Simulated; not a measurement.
Adsorption energy and surface dipole of F on the 1x1 (0001) surface of hexagonal La2O3 (cut with top plane O), one in a 2x2 cell, started at the site 'hollow La-La-La-O-O-O over O at depth 2.2 Å', worked from the runs' numbers; total energies count from the potentials' own zero.

Host crystal: hexagonal La2O3, with a band gap (PBE, scalar-relativistic without spin-orbit coupling).

Calculation: PBE (plane waves to 420 eV, PAW).

Slab: 41 atoms, 10.5 Å thick at the start under the adsorbate (thin: gaps and levels are the slab's own); k 3x3x1, smearing 0.01 eV, dipole-corrected; 20 atoms held, the rest relaxed; held to the start's symmetry, so lower structures may exist; spin-polarised, ending with about 1.0 μB a cell, a value that depends on the mesh; orders that need a larger cell were not tried, no spin-orbit, no U, no dispersion correction. The slab shows no gap over 0.04 eV on its mesh. At the end it is bonded to 3 La. In PBE it is, or lies within 0.03 eV of, the lowest of the starts that converged.

```tsv
quantity	value
slab with the adsorbate	-114499.391 eV
clean slab, same cell and mesh	-113692.285 eV
reference, ½ F2(g)	-805.593 eV
area of the cell	53.79 Å²
change of the step from the bottom to the top vacuum level	0.329 eV
```

Task: What is the adsorption energy against this reference?

Result: E(slab + adsorbate) − E(slab) − E(reference) = -1.51 eV, so in this state the adsorbate is more stable than in the reference, at a coverage of 1.86 a nm².

Task: What dipole does adsorption add to the slab along the outward normal (Helmholtz relation, ε₀ = 0.005526 e/(V·Å))?

Result: p = −ε₀·A·ΔV = -0.098 e·Å = -0.47 D; its negative end points to the vacuum, which raises the vacuum level.
